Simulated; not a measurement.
WSe2: response to strain

Take WSe2 (space group P6_3/mmc, No. 194; layered, stacked along the Cartesian z axis) as the base.

```yaml
crystal:
  lattice:
    - [3.27904, 0.00000, 0.00000]
    - [-1.63952, 2.83973, 0.00000]
    - [0.00000, 0.00000, 12.78623]
  atoms:
    - { symbol: W, position: [0.66667, 0.33333, 0.75000] }
    - { symbol: W, position: [0.33333, 0.66667, 0.25000] }
    - { symbol: Se, position: [0.66667, 0.33333, 0.38172] }
    - { symbol: Se, position: [0.33333, 0.66667, 0.88172] }
    - { symbol: Se, position: [0.33333, 0.66667, 0.61828] }
    - { symbol: Se, position: [0.66667, 0.33333, 0.11828] }
```

Cartesian axes are those of the cell as printed.

Strains are applied to the cell and any free atomic positions relax.

The values are results of PBE-D3(BJ), no spin-orbit coupling, not measurements.

```json
[
 {"change": "base", "shortest interatomic distance": "253.4 pm", "gap character": "–", "band gap": "0.87 eV"},
 {"change": "uniaxial strain ε_xx = +0.60 %", "shortest interatomic distance": "253.3 pm", "gap character": "indirect, Γ → k = (0.167, 0.167, 0) in the run's primitive reciprocal basis", "band gap": "0.89 eV"},
 {"change": "uniaxial strain ε_xx = +1.20 %", "shortest interatomic distance": "253.3 pm", "gap character": "indirect, Γ → Σ₀–Γ (47 % along)", "band gap": "0.88 eV"},
 {"change": "uniaxial strain ε_xx = +1.80 %", "shortest interatomic distance": "253.2 pm", "gap character": "indirect, Γ → Σ₀–Γ (47 % along)", "band gap": "0.89 eV"},
 {"change": "uniaxial strain ε_xx = +2.40 %", "shortest interatomic distance": "253.2 pm", "gap character": "indirect, Γ → Σ₀–Γ (47 % along)", "band gap": "0.90 eV"},
 {"change": "uniaxial strain ε_xx = +3.00 %", "shortest interatomic distance": "253.1 pm", "gap character": "indirect, Γ → k = (0.167, 0.167, 0) in the run's primitive reciprocal basis", "band gap": "0.90 eV"}
]
```

Spin-orbit coupling, missing from the scalar runs, can matter with W. No phonon test of stability was made. Labels are those of the standard path for the cell's own space group.
